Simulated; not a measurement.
Start from Ag₃SI (space group R3, No. 146; a = 6.8066 Å, c = 8.2800 Å (hexagonal axes)). Axes: x lies along a and z along c of the hexagonal cell.

It is then changed as follows: tensor shear ε_yz = −0.88 % (engineering shear γ = -0.0176); the atoms relax in the strained cell.

Levels (PAW): PBEsol (420 eV, scalar-relativistic without spin-orbit coupling); PBEsol+SOC (420 eV, with spin-orbit coupling).

The geometry is relaxed with PBEsol.

| Item | Value |
|---|---|
| PBEsol smallest direct gap | 0.85 eV |
| PBEsol lowest conduction level above the VBM at special points | Γ 0.51 eV; T₂ 1.74 eV; U₂ 1.77 eV; V₂ 1.79 eV |
| PBEsol width of the top valence band | 1.46 eV |

With PBEsol+SOC at the same geometry, the smallest direct gap shrinks by 0.08 eV (0.85 eV → 0.77 eV); the lowest conduction level above the VBM at special points changes from Γ 0.51 eV; T₂ 1.74 eV; U₂ 1.77 eV; V₂ 1.79 eV to Γ 0.38 eV; T₂ 1.61 eV; U₂ 1.64 eV; V₂ 1.66 eV; the width of the top valence band rises by 0.07 eV, from 1.46 eV to 1.53 eV.

Single points use the geometry relaxed with PBEsol. Differences between runs with and without spin-orbit coupling are approximate. Spin-orbit coupling, missing from the scalar runs, can matter with I. Whether these cells are dynamically stable was not tested. k-point labels follow each cell's own Brillouin zone.
